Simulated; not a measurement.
## MgB2, response to strain

The reference is MgB$_{2}$ (space group P6/mmm, No. 191; a = 3.075 Å, c = 3.525 Å; relaxed with 0.1 eV smearing). Axes: x lies along a and z along c of the hexagonal cell.

Strains are applied to the cell and any free atomic positions relax.

The values are results of Kohn–Sham DFT with the PBE functional, run with PAW and 420 eV plane waves, no SOC, not measurements.

Notes on the quantities. energy relative to the base: free energy F; pressure: mean of the normal stresses, compression positive.

| variant | energy relative to the base | pressure | shortest interatomic distance |
|---|---|---|---|
| base | 0 meV/atom | 0.0 GPa | 1.776 Å |
| tensor shear ε_xz = +0.57 % | +0.3 meV/atom | 0.0 GPa | 1.776 Å |
| tensor shear ε_xz = +0.29 % | +0.1 meV/atom | 0.0 GPa | 1.776 Å |
| tensor shear ε_xz = +1.14 % | +1.1 meV/atom | 0.1 GPa | 1.776 Å |
| tensor shear ε_xz = +1.43 % | +1.8 meV/atom | 0.1 GPa | 1.776 Å |
| tensor shear ε_xz = +0.86 % | +0.6 meV/atom | 0.0 GPa | 1.776 Å |
| tensor shear ε_xz = +2.00 % | +3.5 meV/atom | 0.2 GPa | 1.775 Å |
| tensor shear ε_xz = +1.71 % | +2.5 meV/atom | 0.2 GPa | 1.776 Å |

No phonon test of stability was made. The final runs are not spin-polarised.
